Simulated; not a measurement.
## ZrB2: response to strain

The reference is ZrB2 (space group P6/mmm, No. 191; relaxed with 0.1 eV smearing).

```xyz
3
Lattice="3.1552 0.0000 0.0000 -1.5776 2.7325 0.0000 0.0000 0.0000 3.5062" Properties=species:S:1:pos:R:3 pbc="T T T"
Zr     0.0000     0.0000     0.0000
B      1.5776     0.9108     1.7531
B      0.0000     1.8217     1.7531
```

Cartesian axes are those of the cell as printed.

Strains are applied to the cell and any free atomic positions relax; under biaxial strain the out-of-plane vector relaxes too.

The values are results of PBEsol, scalar-relativistic without spin-orbit coupling, not measurements.

Candidates:
(a) biaxial strain −0.50 %, plane normal [001], relaxed out of plane
(b) biaxial strain −1.00 %, plane normal [001], relaxed out of plane
(c) biaxial strain +1.00 %, plane normal [001], relaxed out of plane
(d) biaxial strain −2.50 %, plane normal [001], relaxed out of plane
(e) biaxial strain +1.50 %, plane normal [001], relaxed out of plane

Notes on the quantities. in-plane stress: mean in-plane stress (compression positive).

### Question
Order them by in-plane stress, lowest first.

### Answer
(e) biaxial strain +1.50 %, plane normal [001], relaxed out of plane (-8.1 GPa), (c) biaxial strain +1.00 %, plane normal [001], relaxed out of plane (-5.5 GPa), (a) biaxial strain −0.50 %, plane normal [001], relaxed out of plane (+2.9 GPa), (b) biaxial strain −1.00 %, plane normal [001], relaxed out of plane (+5.9 GPa), (d) biaxial strain −2.50 %, plane normal [001], relaxed out of plane (+15.5 GPa)

No phonon test of stability was made. All final runs are without spin polarisation.
